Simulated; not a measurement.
# Computed paths: interstitial H in Be2C (Fm-3m), charge state +1

Consider interstitial H in Be2C (Fm-3m), charge state +1. Calculation: PBE, PAW (plane waves to 420 eV).

Settings: 96 host sites, the relaxed PBE lattice, a 2×2×2 k-point mesh shifted by half a step, smearing 0.01 eV, spin-restricted, no image-charge correction. Static, classical nuclei. The charge state is imposed; whether it is stable for some Fermi level was not computed. Sites that were not tried may lie lower.

```
Route                          Start site over the lowest site run (eV)  Hop (Å)  Forward barrier (eV)  Backward barrier (eV)    Neighbours at the start                                          Neighbours at the saddle  Saddle order
-----------------------------  ----------------------------------------  -------  --------------------  ---------------------  -------------------------  ----------------------------------------------------------------  ------------
H moves alone to another site                                      0.00     1.51                  0.32                   0.32  4 Be at 1.67; C at 1.12 Å  2 Be at 1.51, 2 Be at 2.13, 2 Be at 2.15; C at 1.09, C at 2.09 Å   first order
```

Paths come from CI-NEB runs. In this hop H stays bonded to the same C and only swings around it. Long-range migration also needs a jump from one C to another, whose barrier was not computed.
